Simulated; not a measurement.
For Al4C3 (R-3m, No. 166), r²SCAN (plane waves, PAW) gives:

```
Property                                 Value
------------------------------  --------------
equilibrium lattice constant a         3.337 Å
c axis length                         24.947 Å
cohesive energy                   5.54 eV/atom
band gap                               1.71 eV
formation enthalpy              -0.221 eV/atom
```

Problem. What does PBE0 (PAW) give for the same quantities?

Solution. 
- lattice constant a: 3.331 Å (shrinks by 0.2 %)
- lattice parameter c: 24.926 Å (decreases by 0.1 %)
- cohesive energy: 5.43 eV/atom (falls by 0.11 eV/atom)
- band gap: 2.86 eV (increases by 1.15 eV)
- formation enthalpy: -0.197 eV/atom (moves by +0.024 eV/atom)

For comparison: formation enthalpy -0.319 eV/atom (measured, 298 K, copied from a table, unchecked, no zero-point or thermal correction; as tabulated in Wang et al. (2021), doi:10.1038/s41598-021-94550-5).

Changes are worked out from the printed values.

Unless a cell is named, each level is at its own relaxed cell (r²SCAN 11.46, PBE0 11.40 Å³/atom).

Density-functional gaps are differences of (generalised) Kohn–Sham levels.

The program's density-functional and Hartree–Fock values are scalar-relativistic unless marked +SOC, with PAW data made under PBE.
